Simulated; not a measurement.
```xyz
4
Lattice="1.4022 0.8096 5.8350 -1.4022 0.8096 5.8350 0.0000 -1.6191 5.8350" Properties=species:S:1:pos:R:3 pbc="T T T"
Co     0.0000     0.0000     8.7526
Pd     0.0000     0.0000     0.0000
O      0.0000     0.0000    15.5362
O      0.0000     0.0000     1.9689
```
Moments meant for the start (each program seeds them in its own way; μB, in the order of the atoms Co Pd O O): 3.0 0.0 0.0 0.0.

Computed with PBE+U, PAW files (plane waves; the unnamed code).

The set-up and first iterations of an unnamed-code log for CoPdO₂ (R-3m, 4 atoms in the cell):

```
basis.fft_grid_basis auto: the FFT boxes are laid along the combinations [[1, 0, -1], [0, 1, -1], [0, 0, 1]] of the cell's own vectors, 2.804, 2.804 and 6.056 …
Pseudopotentials: kind: paw
Pseudopotential: Co, paw, valence charge 17
Pseudopotential: Pd, paw, valence charge 18
Pseudopotential: O, paw, valence charge 6
Crystal: 4 atoms, lattice volume = 39.742 Å³
Basis set: ecut = 420.4159175005146 eV, 793 PW (Γ), FFT grids on a1−a3, a2−a3, a3, exchange–correlation on 40×40×90 points (8 copies of the dense FFT grid, shifted against one another)
Bands: 30, of which v1, the nominal top of the filled ones, is band 24 counted from 1 (23 counted from 0)
Symmetry: 12 space group operations
Space group: R-3m (ITA 166), of the structure as read, at distance tolerance 3.4e-5 Å
Magnetic group: BNS 166.97 (UNI 1327), of the structure as read, at distance tolerance 3.4e-5 Å
k-points: 85 of 729
Initial density: superposition of atomic densities (chi_scale 0.1, normalization cell, long waves kept (reshape's long-wave potential 0.30 eV rms))
Starting moments: Σ|m| = 3 μB on 1 of 4 sites
Initial wavefunctions: pseudopotential atomic-orbital guess
Eigensolver: davidson
Functional: x = pbe(κ = 0.804, μ = 0.2195149727645171), c = pbe(β = 0.06672455060314922)
SCF iter   1: F=—  HF=-13238.204158 eV  |F-HF|=—  |Δ(HF+E_count)|=         —  Δρ=4.19e-1 (↑1.53e-1 ↓4.19e-1)  dr2=1.73e2  dr2_m=1.05e1  M=0.609 μB ∫|m|=0.883 μB  β_m=0.30  ethr=3.10e-3  ⟨swp⟩=5.1  Hψ=17871  notcnv=0
all-band conjugate gradients solve this SCF's bands
preconditioner: auto → Kerker (q_TF=auto, 2.806 Å⁻¹)
spin=Collinear: Kerker preconditioning applied to the charge; magnetization (m = ρ↑ − ρ↓) channel mixes plain (no charge-response kernel on spin).
SCF iter   2: F=—  HF=-13234.651188 eV  |F-HF|=—  |Δ(HF+E_count)|=    3.55e0  Δρ=1.97e-1 (↑1.97e-1 ↓1.40e-1)  dr2=3.90e1  dr2_m=3.89e-1  M=1.655 μB ∫|m|=1.774 μB  β_m=0.30  ethr=3.10e-3  ⟨swp⟩=4.0  Hψ=13237  notcnv=0  defer=207
SCF iter   3: F=—  HF=-13231.054052 eV  |F-HF|=—  |Δ(HF+E_count)|=    3.60e0  Δρ=1.00e-1 (↑9.19e-2 ↓1.00e-1)  dr2=1.40e0  dr2_m=2.80e0  M=0.575 μB ∫|m|=0.968 μB  β_m=0.30  ethr=3.10e-3  ⟨swp⟩=3.3  Hψ=11922  notcnv=0  defer=192
SCF iter   4: F=—  HF=-13231.142228 eV  |F-HF|=—  |Δ(HF+E_count)|=   8.82e-2  Δρ=9.22e-2 (↑8.37e-2 ↓9.22e-2)  dr2=7.86e-1  dr2_m=2.51e0  M=0.242 μB ∫|m|=0.775 μB  β_m=0.30  ethr=2.98e-3  ⟨swp⟩=2.0  Hψ=7243  notcnv=0  defer=256
   [... lines left out ...]
```

Q: Will this run converge, and how will it end?

A: The run converged: its first SCF closed in 20 iterations, and a second one, started afresh without the crystal's symmetry, brought the total to 29 but was left before it closed, so that the results are those of the first. Its thresholds were met; that alone does not show that basis and mesh suffice. Warnings to mind: filled_band_counts_differ_across_k_points. It ends on: free energy E − TS (on the zero of these files) -13231.7015 eV; Fermi level (on the code's own zero) 15.74 eV; pressure 14.63 GPa; largest force (vector length) 0.157 eV/Å; size of the cell's spin moment 0.00 μB; Hubbard energy 0.556 eV. The log goes on:

```
   [... lines left out ...]
iter 19 did not close the SCF: its close was put off for a magnetic moment that had not settled (scf_convergence_deferred on its scf_iter line)
SCF iter  19: F=-13231.701471 eV  HF=-13231.701471 eV  |F-HF|=7.22e-10  |Δ(HF+E_count)|=   4.44e-9  Δρ=1.66e-6 (↑1.50e-6 ↓1.66e-6)  dr2=1.50e-9  dr2_m=6.41e-10  M=-0.000 μB ∫|m|=0.000 μB  β_m=0.97  ethr=9.34e-11  ⟨swp⟩=2.0  Hψ=14380  notcnv=0
SCF iter  20: F=-13231.701471 eV  HF=-13231.701471 eV  |F-HF|=5.46e-12  |Δ(HF+E_count)|=   1.04e-9  Δρ=4.23e-7 (↑4.23e-7 ↓3.47e-7)  dr2=4.48e-11  dr2_m=4.02e-11  M=-0.000 μB ∫|m|=0.000 μB  ethr=3.20e-12  ⟨swp⟩=1.3  Hψ=13595  notcnv=0
SCF 1 converged in 20 iterations: F = -13231.701471 eV  dr2 = 4.48e-11
Crystal: 4 atoms, lattice volume = 39.742 Å³
Symmetry: 1 space group operations
k-points: 365 of 729 (time reversal used)
SCF iter   1: F=—  HF=-13238.209788 eV  |F-HF|=—  |Δ(HF+E_count)|=         —  Δρ=4.19e-1 (↑1.53e-1 ↓4.19e-1)  dr2=1.72e2  dr2_m=1.06e1  M=0.604 μB ∫|m|=0.875 μB  β_m=0.30  ethr=3.10e-3  ⟨swp⟩=5.1  Hψ=75922  notcnv=0
preconditioner: auto → Kerker (q_TF=auto, 2.806 Å⁻¹)
spin=Collinear: Kerker preconditioning applied to the charge; magnetization (m = ρ↑ − ρ↓) channel mixes plain (no charge-response kernel on spin).
SCF iter   2: F=—  HF=-13234.701644 eV  |F-HF|=—  |Δ(HF+E_count)|=    3.51e0  Δρ=1.93e-1 (↑1.93e-1 ↓1.45e-1)  dr2=3.95e1  dr2_m=2.87e-1  M=1.763 μB ∫|m|=1.884 μB  β_m=0.25  ethr=3.10e-3  ⟨swp⟩=4.0  Hψ=56970  notcnv=0  defer=824
   [... lines left out ...]
WARN: the starting moments were not kept: the SCF closed with an absolute magnetisation of 9.9e-6 μB, where they sum to 3 μB in size (1 site) …
Absolute magnetization: 0.0000 μB (∫|ρ↑−ρ↓|, with the PAW one-centre terms)
Free energy (F): -13231.701471 eV
Fermi energy:    15.736773 eV
   [... lines left out ...]
  atom   3  O     -0.00000000     0.00000000     0.15671180
  atom   4  O      0.00000000    -0.00000000    -0.15671180
--- Stress (GPa, compression-positive) ---
       13.208091       0.000000      -0.000000
        0.000000      13.208091       0.000000
       -0.000000       0.000000      17.469035
  P = ⅓ Tr σ = 14.6284 GPa (146.284 kbar)
  The stress holds the Pulay correction. Without it, at fixed plane waves, as pw.x and ABINIT print it: P = 14.1797 GPa
Occupation matrices written to occupation_matrices
```

For comparison: a first run (DFT, PBE, plane waves, PAW files) was changed to give this one (hamiltonian.hubbard.sites: default → [{species: Co, l: d, u_eff: 1.0}] eV; hamiltonian.hubbard.projectors: default → ortho-atomic), and from it to this one the pressure stays near 14.63 GPa while the zz stress (positive for compression) goes from 17.84 to 17.47 GPa and the largest force goes from 0.063 to 0.157 eV/Å.

The starting cell comes from a database of computed structures (which also holds hypothetical and non-ambient phases and stackings), without a prior relaxation at this level. Its lattice was rescaled by a random factor within 2.5 % of one. The starting moments vanished: the run ended non-magnetic, which need not be the lowest state. The program warned that a starting moment was not kept. With a pressure of about 15 GPa the cell is away from its equilibrium volume at this level. The unnamed code's pressure includes its estimate of the finite-basis (Pulay) stress.

The run was DFT, PBE+U, plane waves, PAW files. Main settings of its input:

```
key                                                                                       value
------------------------------  ---------------------------------------------------------------
basis.ecutwfc                                                                           30.9 Ry
kpoints.mp_grid.grid                                                                      9 9 9
hamiltonian.xc                                                                              pbe
hamiltonian.pseudopotentials    {kind: paw} (an earlier, softer set of the program's PAW files)
hamiltonian.hubbard.sites                                  [{species: Co, l: d, u_eff: 1.0}] eV
hamiltonian.hubbard.projectors                                                     ortho-atomic
magnetization.spin_polarized                                                               true
scf.occupations.method                                                                 gaussian
scf.occupations.width                                                                   0.01 Ry
```

These are the values that this program gave, and no reference: magnets with a U can end in a higher state.

Keys are those of the unnamed code.
